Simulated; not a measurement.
## What uniaxial strain ε_zz = +0.85 % does to ZnS

Start from ZnS in the zinc blende structure (space group F-43m, No. 216; a = 5.357 Å). Axes: x, y, z lie along the cube axes.

Modification: uniaxial strain ε_zz = +0.85 %, all other strain components held at zero; the atoms relax in the strained cell.

The values are results of Kohn–Sham DFT with the PBEsol functional, run with PAW and 420 eV plane waves, spin-orbit coupling left out, not measurements. Γ-centred 11×11×11 mesh, Fermi–Dirac width 0.05 eV.

The volume per atom increases by 0.16 Å³, from 19.21 Å³ to 19.37 Å³ and the space group becomes I-4m2 (No. 119) (base: F-43m (No. 216)). The shortest interatomic distance goes up by 0.7 pm to 232.6 pm and the energy rises by 0.5 meV/atom. The pressure (mean of the normal stresses, compression positive) goes from zero to -0.66 GPa and the band gap shrinks by 0.05 eV to 2.04 eV. The gap character is still direct at Γ and the electron mass is still 0.17 mₑ (at Γ). The valence-band top at Γ (three highest levels, from the VBM) becomes 0.00, 0.00, -0.03 eV (base: 0.00, 0.00, 0.00 eV) and the valley order (the lowest conduction-band minima on the path, energy above the VBM, named in the base's zone) goes from Γ 2.09 eV; X along ⟨100⟩ 3.17 eV; L along ⟨111⟩ 3.24 eV to Γ 2.04 eV; X along [010] 3.17 eV; L along [111] 3.21 eV; X along [001] 3.21 eV. The stress (xx, yy, zz, yz, xz, xy; compression positive) amounts to (-0.54, -0.54, -0.90, 0.00, 0.00, 0.00) GPa.

Effective masses come from finite differences of ±0.01 Å⁻¹. No phonon test of stability was made. k-point labels follow each cell's own Brillouin zone.
